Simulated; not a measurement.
**A series of runs on the (001) slab of LaB6 (cut from a parent of space group no. 221; 14 atoms in the cell)**

```
CELL_PARAMETERS angstrom
      4.07454     0.00000     0.00000
      0.00000     4.07454     0.00000
      0.00000     0.00000    17.05900
ATOMIC_POSITIONS crystal
  La 0.00000 0.00000 0.41482
  La 0.00000 0.00000 0.65824
  B  0.80012 0.50000 0.29310
  B  0.19988 0.50000 0.29310
  B  0.50000 0.80012 0.29310
  B  0.50000 0.19988 0.29310
  B  0.50000 0.50000 0.36616
  B  0.50000 0.50000 0.46347
  B  0.80012 0.50000 0.53653
  B  0.19988 0.50000 0.53653
  B  0.50000 0.80012 0.53653
  B  0.50000 0.19988 0.53653
  B  0.50000 0.50000 0.60958
  B  0.50000 0.50000 0.70690
```

Base run A: LDA (PW92), PAW files made with PBE, self-consistent single point.

Its settings: basis.ecutwfc = 420 eV; kpoints.mp_grid.grid = 11 11 1; hamiltonian.xc = lda; hamiltonian.pseudopotentials = {kind: paw} (the program's default PAW files); scf.occupations.method = gaussian; scf.occupations.width = 0.136 eV.

The starting cell comes from a database of computed structures (which also holds hypothetical and non-ambient phases and stackings), without a prior relaxation at this level. The slab is cut from that crystal, and its faces are unrelaxed. Its lattice was rescaled in the plane by a random factor within 2.5 % of one. Spin polarisation is off, though cut faces can carry moments; the slab shows no gap. The two faces of this cut differ, and no dipole correction was used. In the base run, forces exceed 1 eV/Å.

Run A gave: largest force (eV/Å) 1.331.

Runs:
- B: hamiltonian.pseudopotentials: {kind: paw} (the program's default PAW files) → {kind: paw_fr}; magnetization.noncollinear: default → true; magnetization.spin_orbit: default → true [LDA (PW92) with spin-orbit coupling]
- C: hamiltonian.pseudopotentials: {kind: paw} (the program's default PAW files) → {kind: paw_fr}; magnetization.noncollinear: default → true; magnetization.spin_orbit: default → false
- D: hamiltonian.xc: lda → pbe; hamiltonian.pseudopotentials: {kind: paw} (the program's default PAW files) → {kind: paw_fr}; magnetization.noncollinear: default → true; magnetization.spin_orbit: default → true [PBE with spin-orbit coupling]

Task: What does run D change against A?

Result: The largest force goes from 1.331 to 1.354 eV/Å.

| run | largest force (eV/Å) |
|---|---|
| A | 1.331 |
| B | 1.334 |
| C | 1.331 |
| D | 1.354 |

Keys are those of the program.
